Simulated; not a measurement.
Levels about the gap of amorphous Hf18O36Cu (55 atoms in a cell of 710 Å³, 9.01 g/cm³; zone centre alone, so wide bands show as single levels with stretches between that a denser mesh fills), at the geometry that PBE relaxed, where it gives 3.3 GPa on a denser mesh. Exact exchange is cut at the faces of this small cell, which leaves a finite-size error. The participation number counts the atoms over which a state spreads; weights are charges in smoothed Voronoi cells. The levels come from a single point, so bond lengths are those of that geometry. Method of the levels: HSE06, scalar-relativistic without spin-orbit coupling. Sampling: the zone centre alone; Fermi-Dirac width 0.02 eV; collinear spin, started from a total moment of 1 μB (at the end a net moment of 1.0 μB). In the spin-polarised cell the level spacing at the Fermi energy can part levels of unlike spin.

A CHGNet melt-quench gave the starting glass, which DFT then relaxed. O atoms were pushed apart under 1.9 Å during the dynamics, to hinder bonds among them. The hot cell started wider than the set density and was brought back towards it in steps. It is the lowest in DFT energy of 2 quenches. It is a model cell: composition and starting density were chosen by hand, and all elements were melted together. No dispersion term was used. Its density started from a set value of 9.01 and ended at 9.01 g/cm³. The simulated quench (nominally 300 K/ps over its main leg) is rapid and tends to freeze in more defects than a deposited or slowly cooled glass has. A cell of this size samples the disorder only roughly. The volume was held where the preparation left it, at a PBE pressure of 3.3 GPa. Stress components on the final sampling reach 4.5 GPa. On a 2×2×2 Γ-centred mesh force components of up to 0.19 eV/Å stay, since the relaxation ran on the zone centre alone.

| E - E(highest filled), eV | filling | spin | participation number | largest on | weight Cu | weight Hf | weight O |
|---|---|---|---|---|---|---|---|
| -2.94 | filled | up | 1.8 | Cu, 5 neighbours | 0.73 | 0.03 | 0.25 |
| -2.94 | filled | dn | 1.8 | Cu, 5 neighbours | 0.73 | 0.02 | 0.25 |
| -2.85 | filled | up | 1.9 | Cu, 5 neighbours | 0.72 | 0.03 | 0.25 |
| -2.85 | filled | dn | 1.9 | Cu, 5 neighbours | 0.72 | 0.02 | 0.25 |
| -2.45 | filled | up | 2.1 | Cu, 5 neighbours | 0.67 | 0.04 | 0.29 |
| -2.44 | filled | dn | 2.1 | Cu, 5 neighbours | 0.67 | 0.04 | 0.29 |
| 0.00 | filled | up | 6.8 | Hf, 6 neighbours | 0.01 | 0.60 | 0.39 |
| 1.55 | empty | dn | 20.7 | Hf, 6 neighbours | 0.00 | 0.63 | 0.36 |
| 1.61 | empty | up | 35.3 | Hf, 6 neighbours | 0.02 | 0.52 | 0.46 |
| 1.68 | empty | dn | 32.8 | Hf, 6 neighbours | 0.02 | 0.50 | 0.48 |
| 1.73 | empty | up | 17.4 | Hf, 6 neighbours | 0.01 | 0.59 | 0.41 |
| 1.75 | empty | dn | 25.5 | Hf, 6 neighbours | 0.02 | 0.54 | 0.45 |
| 1.96 | empty | up | 29.9 | Hf, 6 neighbours | 0.00 | 0.60 | 0.39 |
| 2.04 | empty | dn | 33.7 | Hf, 6 neighbours | 0.01 | 0.62 | 0.38 |

Most localised among these is the filled level at -2.94 eV, on a Cu atom, which has 5 neighbours (O 1.89 Å, O 1.95 Å, O 2.20 Å, O 2.37 Å, Hf 2.88 Å).
